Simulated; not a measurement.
Consider O vacancy in Nb2O5 (C2/c), charge state +2. Computed with PBE, PAW (plane waves to 420 eV).

Settings: 112 host sites, the relaxed PBE lattice, the Γ point alone, smearing 0.01 eV, spin-restricted, no image-charge correction. No zero-point or tunnelling terms. The charge state is imposed; whether it is stable for some Fermi level was not computed. Forms of the defect that were not tried may lie lower. The start lies 0.56 eV above the lowest site run (PBE).

Barriers: single points on a 2×2×2 k-point mesh shifted by half a step at the bands' geometries.

The step: a nearby O atom hops onto the vacant site. Atoms about the jump, Cartesian Å from the middle of the jump, before and after:

```csv
atom,x0,y0,z0,x1,y1,z1
O1,0.87,0.04,1.01,-0.87,-0.04,-1.01
Nb2,1.11,-1.09,-0.38,0.85,-1.18,-0.77
O3,-1.65,0.69,1.55,-1.42,0.55,1.68
O4,-0.14,2.48,0.30,-0.02,2.35,0.36
Nb5,0.22,1.57,2.30,0.09,1.69,2.43
Nb6,-2.11,1.92,-0.11,-1.91,1.50,-0.30
O7,1.31,0.49,-1.62,1.58,0.59,-1.53
O8,-0.05,-2.49,0.31,-0.04,-2.43,0.35
O9,2.83,-1.72,-0.25,2.62,-1.52,-0.26
O10,-2.61,-1.91,0.92,-2.60,-1.93,0.93
O11,0.57,-1.83,-2.43,0.65,-1.86,-2.48
O12,2.02,2.20,2.38,1.96,2.08,2.30
O13,-1.86,-2.18,-1.72,-1.88,-2.38,-1.81
O14,-0.79,-1.83,3.03,-0.77,-1.84,3.08
O15,0.18,0.53,3.78,0.22,0.55,3.83
O16,-1.87,2.46,-1.83,-1.90,2.53,-1.77
Nb17,-2.60,-0.87,2.38,-2.61,-0.94,2.43
O18,-3.73,0.88,-0.35,-3.71,0.86,-0.35
Nb19,-1.26,-0.96,-3.24,-1.36,-0.86,-3.11
O20,3.83,0.54,0.95,3.84,0.55,0.94
```

Give the saddle-point geometry and the barrier.


```json
[
 {"atom": "O1", "x": "0.00", "y": "0.13", "z": "0.23"},
 {"atom": "Nb2", "x": "0.95", "y": "-1.18", "z": "-0.61"},
 {"atom": "O3", "x": "-1.74", "y": "0.75", "z": "1.83"},
 {"atom": "O4", "x": "-0.14", "y": "2.61", "z": "0.39"},
 {"atom": "Nb5", "x": "0.10", "y": "1.61", "z": "2.32"},
 {"atom": "Nb6", "x": "-1.99", "y": "1.72", "z": "-0.11"},
 {"atom": "O7", "x": "1.63", "y": "0.47", "z": "-1.74"},
 {"atom": "O8", "x": "-0.03", "y": "-2.61", "z": "0.33"},
 {"atom": "O9", "x": "2.72", "y": "-1.55", "z": "-0.16"},
 {"atom": "O10", "x": "-2.57", "y": "-1.88", "z": "0.91"},
 {"atom": "O11", "x": "0.57", "y": "-1.81", "z": "-2.46"},
 {"atom": "O12", "x": "1.96", "y": "2.08", "z": "2.27"},
 {"atom": "O13", "x": "-1.83", "y": "-2.15", "z": "-1.72"},
 {"atom": "O14", "x": "-0.79", "y": "-1.85", "z": "3.03"},
 {"atom": "O15", "x": "0.22", "y": "0.48", "z": "3.73"},
 {"atom": "O16", "x": "-1.83", "y": "2.41", "z": "-1.78"},
 {"atom": "Nb17", "x": "-2.65", "y": "-0.90", "z": "2.43"},
 {"atom": "O18", "x": "-3.69", "y": "0.84", "z": "-0.34"},
 {"atom": "Nb19", "x": "-1.30", "y": "-0.94", "z": "-3.27"},
 {"atom": "O20", "x": "3.87", "y": "0.56", "z": "0.94"}
]
```
It lies 0.74 eV above the start and 1.30 eV above the end. The saddle point's order was not checked.
